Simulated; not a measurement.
**A computed series for C: response to strain**

Start from C in the diamond structure (space group Fd-3m, No. 227; a = 3.5716 Å). Axes: x, y, z lie along the cube axes.

Strains are applied to the cell and any free atomic positions relax; under biaxial strain the out-of-plane vector relaxes too; under stress the whole cell relaxes.

Level of theory: PBE (plane waves to 420 eV, PAW, no SOC), earlier PAW set.

Notes on the quantities. pressure: mean of the normal stresses, compression positive.

| case | pressure | gap character | electron mass |
|---|---|---|---|
| base | 0.00 GPa | indirect, Γ → Γ–X (71 % along) | 1.7 mₑ along k, 0.29 mₑ across (off the special points) |
| biaxial strain +2.93 %, plane normal [001], relaxed out of plane | -20.02 GPa | indirect, Γ → Γ–M (75 % along) | 1.5 mₑ along k, 0.29 mₑ across (off the special points) |
| biaxial strain +1.45 %, plane normal [110], relaxed out of plane | -11.01 GPa | indirect, Γ → Γ–T (74 % along) | 1.6 mₑ along k, 0.29 mₑ across (off the special points) |
| biaxial strain +2.46 %, plane normal [110], relaxed out of plane | -17.90 GPa | indirect, Γ → Γ–T (74 % along) | 1.6 mₑ along k, 0.29 mₑ across (off the special points) |
| biaxial strain −0.55 %, plane normal [111], relaxed out of plane | ___ | indirect, Γ → F–Γ (25 % along) | – |
| isotropic strain −5.36 % | ___ | – | 1.7 mₑ along k, 0.29 mₑ across (off the special points) |
| isotropic strain −1.70 % | ___ | indirect, Γ → Γ–X (71 % along) | 1.7 mₑ along k, 0.29 mₑ across (off the special points) |
| isotropic strain +3.17 % | -33.99 GPa | – | 1.5 mₑ along k, 0.29 mₑ across (off the special points) |
| uniaxial stress, 3 GPa tension along z | – | indirect, Γ → Γ–X (75 % along) | 1.6 mₑ along k, 0.29 mₑ across (off the special points) |
| tensor shear ε_yz = −3.57 % | 2.43 GPa | indirect, Γ → X | – |

Question: What belongs in the blanks?

Answer: 
- biaxial strain −0.55 %, plane normal [111], relaxed out of plane, pressure: 4.63 GPa
- isotropic strain −5.36 %, pressure: 96.70 GPa
- isotropic strain −1.70 %, pressure: 24.48 GPa

A biaxial case was relaxed in a doubled cell and then solved in the primitive one. Masses are band curvatures over ±0.01 Å⁻¹ around the edge. Along k means along the line from Γ to the band edge. Beyond what the load breaks, stability against distortions was not tested. Labels are those of the standard path for the cell's own space group.

The program is a quantum-chemistry and plane-wave code.
